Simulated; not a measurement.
# A computed series for hypothetical I4_132 As: pressure series

Take As (space group I4_132, No. 214; a hypothetical phase, not in the database extracts checked) as the base.

Space group I4₁32 (No. 214); a = b = c = 6.9021 Å, α = β = γ = 90.00°

| atom | site | symmetry | x | y | z |
|---|---|---|---|---|---|
| As | 8a | .32 | 0.1250 | 0.1250 | 0.1250 |
(The calculation used a cell of 4 atoms; values per cell refer to that cell.)

Cell and atoms are relaxed at each pressure.

All numbers come from PBEsol, no spin-orbit coupling.

Notes on the quantities. enthalpy: H = E + PV relative to the base's energy.

```
change                 enthalpy     density  shortest interatomic distance
----------------  -------------  ----------  -----------------------------
base                          –  3.03 g/cm³                        2.440 Å
pressure −2 GPa   -0.53 eV/atom  2.82 g/cm³                        2.498 Å
pressure −1 GPa   -0.26 eV/atom  2.93 g/cm³                        2.467 Å
pressure 0.3 GPa  +0.08 eV/atom  3.05 g/cm³                        2.433 Å
pressure 0.7 GPa  +0.18 eV/atom           …                        2.423 Å
pressure 1.5 GPa  +0.38 eV/atom  3.16 g/cm³                        2.405 Å
pressure 3 GPa    +0.74 eV/atom           …                        2.376 Å
pressure 5 GPa    +1.20 eV/atom  3.42 g/cm³                              …
pressure 7.5 GPa  +1.76 eV/atom  3.59 g/cm³                        2.305 Å
pressure 10 GPa   +2.28 eV/atom  3.75 g/cm³                        2.271 Å
```

### Question
Complete the table.

### Answer

- pressure 0.7 GPa, density: 3.09 g/cm³
- pressure 3 GPa, density: 3.28 g/cm³
- pressure 5 GPa, shortest interatomic distance: 2.343 Å

Load acts through the strain it causes; cell and atoms are relaxed under it. Stability against distortions was not tested. No other phases were tried under pressure.
